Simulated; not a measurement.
Strongest site found for several adsorbates on zinc-blende GaAs (110) (As + Ga on top).

Host crystal: zinc-blende GaAs, with a band gap (PBE, scalar-relativistic without spin-orbit coupling).

Method: PBE (plane waves to 420 eV, PAW).

Counted are starts at which the adsorbate stayed whole and on top. Thin slabs; no dispersion, zero-point or thermal terms; negative values mean binding.

| adsorbate, area an adsorbate | reference | bonded to | E_ads (eV) | shortest bond to the host (Å) |
|---|---|---|---|---|
| H, 23 Å² | ½ H2(g) | As | 0.60 | 1.53 |
| Cu, 47 Å² | an atom of fcc Cu | 3 As + Ga | (withheld) | (withheld) |
| Al, 47 Å² | an atom of fcc Al | 2 As + Ga | 0.90 | (withheld) |
| H2O, 47 Å² | H2O(g) | Ga | (withheld) | 2.22 |
| Cu, 23 Å² | an atom of fcc Cu | 3 As + Ga | 1.20 | (withheld) |

**Question.** Some entries are withheld; supply them.

**Answer.** 
- Cu, 47 Å², E_ads (eV): 1.34
- Cu, 47 Å², shortest bond to the host (Å): 2.49
- Al, 47 Å², shortest bond to the host (Å): 2.52
- H2O, 47 Å², E_ads (eV): -0.65
- Cu, 23 Å², shortest bond to the host (Å): 2.48
